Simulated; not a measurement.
Take BaZrO3 in the cubic perovskite structure (space group Pm-3m, No. 221) as the base.

```
BaZrO3
1.0
    4.18064     0.00000     0.00000
    0.00000     4.18064     0.00000
    0.00000     0.00000     4.18064
Ba Zr O
1 1 3
Cartesian
  0.00000   0.00000   0.00000
  2.09032   2.09032   2.09032
  2.09032   0.00000   2.09032
  0.00000   2.09032   2.09032
  2.09032   2.09032   0.00000
```

Cartesian axes are those of the cell as printed.

Computed with PBEsol, scalar-relativistic without spin-orbit coupling.

Strains are applied to the cell, with its other strains held at zero, and any free atomic positions relax.

One change was made to it. Results:

The energy goes up by 2.2 meV/atom.

Question: What was done to the base?
(A) uniaxial strain ε_zz = −0.60 %
(B) uniaxial strain ε_zz = −1.80 %
(C) uniaxial strain ε_zz = −1.20 %
(D) uniaxial strain ε_zz = −2.40 %
(E) uniaxial strain ε_zz = −3.00 %

Answer: C, uniaxial strain ε_zz = −1.20 %. For comparison, the energy relative to the base in the other runs: uniaxial strain ε_zz = −0.60 % gives +0.5 meV/atom; uniaxial strain ε_zz = −2.40 % gives +9.2 meV/atom; uniaxial strain ε_zz = −3.00 % gives +15 meV/atom; uniaxial strain ε_zz = −1.80 % gives +5.0 meV/atom.

Whether these cells are dynamically stable was not tested.
